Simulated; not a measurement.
## Au-slab (3×3) on WS2 (√7×√7), started at antiparallel, no shift (WS2 trigonal-prismatic (1H); layers strained to one cell); the local minimum reached from a spacing of 2.9 Å, and another start can end elsewhere

All values below come from PBE+D3(BJ) (plane waves to 420 eV, PAW). Spin–orbit coupling is left out; with elements this heavy it can move edges by tenths of an eV. Its k-point mesh 5×5×1, Fermi–Dirac width 0.05 eV. A dipole correction is on.

| Quantity | Result |
|---|---|
| height difference between the topmost S atom and the lowest Au atom (the Au face is buckled) | 2.80 Å |
| step of the vacuum level across the stack (top less bottom) | +0.68 eV |
| in-plane strain of Au-slab against the same thin slab relaxed alone | -1.2 % |
| interaction energy of the frozen layers | -51.0 meV/Å² |
| interaction energy without the D3 term at this geometry | +6.8 meV/Å² |
| work functions of the lower and upper faces | 4.75 and 5.42 eV |
| estimate of the barrier from a rigid shift of the sheet's edges | withheld, since binding this strong or this close can mix the sheet's bands with the metal's |
| work function of the free Au-slab face | 5.31 eV |
| electron barrier by the Schottky–Mott rule, from the layers frozen as in the stack | 1.54 eV |

```xyz
57
Lattice="8.3589 0.0000 0.0000 -4.1794 7.2390 0.0000 0.0000 0.0000 31.1410" Properties=species:S:1:pos:R:3 pbc="T T T"
S      1.7930     0.3439     8.8497
S      1.1922     3.4476     8.8516
S      0.5976     6.5477     8.8516
S      4.1794     2.4130     8.8506
S      3.5807     5.5143     8.8497
S      7.1646     1.3808     8.8497
S     -1.7898     4.4827     8.8516
W      0.5980     1.7220    10.4267
W      0.0000     4.8260    10.4309
W      3.5841     0.6887    10.4276
W      2.9838     3.7907    10.4276
W      2.3891     6.8959    10.4267
W      5.9704     2.7596    10.4276
W     -2.9872     5.8601    10.4267
S      1.7943     0.3400    12.0003
S      1.1957     3.4397    12.0020
S      0.6027     6.5546    12.0020
S      4.1794     2.4130    12.0003
S      3.5767     5.5150    12.0003
S      7.1672     1.3839    12.0003
S     -1.7984     4.4836    12.0020
Au     0.0000     0.0000    14.9178
Au    -1.3871     2.4050    14.8893
Au    -2.7811     4.8203    14.8872
Au     2.7763    -0.0012    14.8893
Au     1.3955     2.4203    14.8872
Au     0.0000     4.8260    14.9446
Au     5.5651    -0.0017    14.8872
Au     4.1794     2.4130    14.7988
Au     2.7902     4.8352    14.8893
Au     4.1820     5.6299    17.4434
Au     6.9641     0.8023    17.4434
Au     5.5700     3.2146    17.4031
Au    -1.3953     5.6331    17.4509
Au     1.3922     0.8068    17.4434
Au    -0.0013     3.2141    17.4509
Au     1.3966     5.6308    17.4509
Au     4.1784     0.8080    17.4031
Au     2.7900     3.2164    17.4031
Au     2.7863     6.4347    19.9144
Au     5.5726     1.6087    19.8857
Au     4.1794     4.0217    19.8857
Au    -2.7863     6.4347    19.9144
Au     0.0000     1.6087    19.9144
Au    -1.3931     4.0217    19.9047
Au     0.0000     6.4347    19.9047
Au     2.7863     1.6087    19.8857
Au     1.3931     4.0217    19.9047
Au     0.0000     0.0000    22.4844
Au    -1.3931     2.4130    22.4761
Au    -2.7863     4.8260    22.4760
Au     2.7863     0.0000    22.4761
Au     1.3931     2.4130    22.4760
Au     0.0000     4.8260    22.4823
Au     5.5726     0.0000    22.4760
Au     4.1794     2.4130    22.4592
Au     2.7863     4.8260    22.4761
```
